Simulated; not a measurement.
**Refining one setting for TiO2 (P1, 6 atoms in the cell)**

```
TiO2
1.0
    4.59984     0.00000     0.00000
    0.00000     4.59984     0.00000
    0.00000     0.00000     2.95921
Ti O
2 4
Direct
  0.49504   0.50218   0.99737
  0.00568   0.00213   0.49290
  0.69168   0.69786   0.50280
  0.29800   0.30282   0.50663
  0.81142   0.19423   0.00721
  0.19818   0.80078   0.99308
```

Computed with HSE06, default PAW files made with PBE (plane waves).

The starting cell comes from a database of computed structures (which also holds hypothetical and non-ambient phases and stackings), without a prior relaxation at this level. Its atoms were displaced at random from the sites of space group no. 136. In the base run, with a pressure of about -3 GPa the cell is away from its equilibrium volume at this level. The program's pressure includes its estimate of the finite-basis (Pulay) stress.

Held fixed: basis.ecutwfc = 420 eV; hamiltonian.xc = hse06; hamiltonian.pseudopotentials = {kind: paw} (the program's default PAW files); scf.occupations.method = fixed.

ΔF is the free energy per atom less that of the last row (4 4 5).

The series runs over kpoints.mp_grid.grid = 2 2 4; 3 3 4; 3 3 5; 4 4 5.

Q: From which setting on does the pressure stay within 0.05 GPa of the last one?

A: From kpoints.mp_grid.grid = 3 3 4 on; the one before it is off by 0.20 GPa. The value it settles on is -3.42 GPa at this level of theory and with the other settings as held.

Q: From which setting on does the energy stay within 0.5 meV/atom of the last one?

A: From kpoints.mp_grid.grid = 3 3 5 on; the one before it is off by 1.4 meV/atom. Only the last setting checks this, so the series should go further.

```csv
kpoints.mp_grid.grid,ΔF (meV/atom),pressure (GPa),largest force (eV/Å),gap on the mesh (eV),k-points
2 2 4,7.3,-3.22,0.629,3.322,12
3 3 4,1.44,-3.39,0.630,3.364,19
3 3 5,0.22,-3.42,0.635,3.363,23
4 4 5,0.00,-3.42,0.638,3.337,42
```

Gaps are taken between levels on the mesh.

Keys are those of the program.
